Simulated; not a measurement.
GeO2: point defects

Consider an 18-atom supercell of GeO$_{2}$ (space group P3_121, No. 152; a = 4.989 Å, c = 5.675 Å) at its relaxed geometry.

One neutral defect a cell, atoms relaxed at fixed cell. H on a Ge site was relaxed from two randomly displaced starts, which end in the same structure.

Level of theory: Kohn–Sham DFT with the r2SCAN functional, run with PAW and 500 eV plane waves, scalar-relativistic without spin-orbit coupling.

```json
[
 {"variant": "perfect supercell", "pressure": "0.0 GPa", "gap of the supercell": "4.22 eV", "largest displacement of a host atom from its site in the perfect cell": "–"},
 {"variant": "H interstitial (started 2.10 Å from the nearest host atom)", "pressure": "?", "gap of the supercell": "?", "largest displacement of a host atom from its site in the perfect cell": "?"},
 {"variant": "H on a Ge site (random start A)", "pressure": "-0.3 GPa", "gap of the supercell": "0.90 eV", "largest displacement of a host atom from its site in the perfect cell": "0.80 Å"},
 {"variant": "H on a Ge site (random start B)", "pressure": "-0.3 GPa", "gap of the supercell": "0.90 eV", "largest displacement of a host atom from its site in the perfect cell": "0.81 Å"}
]
```

Question: Some entries are withheld; estimate them.

Answer: 
- H interstitial (started 2.10 Å from the nearest host atom), pressure: 1.4 GPa
- H interstitial (started 2.10 Å from the nearest host atom), gap of the supercell: 1.86 eV
- H interstitial (started 2.10 Å from the nearest host atom), largest displacement of a host atom from its site in the perfect cell: 0.13 Å

The host is non-magnetic; each defect's spin state is the one reached from the starting moments. The cell is small, so the values are those of an ordered compound at a high defect concentration; dilute-limit values will differ. Where the two band edges lie in opposite spin channels, the gap is a spin-flip gap.
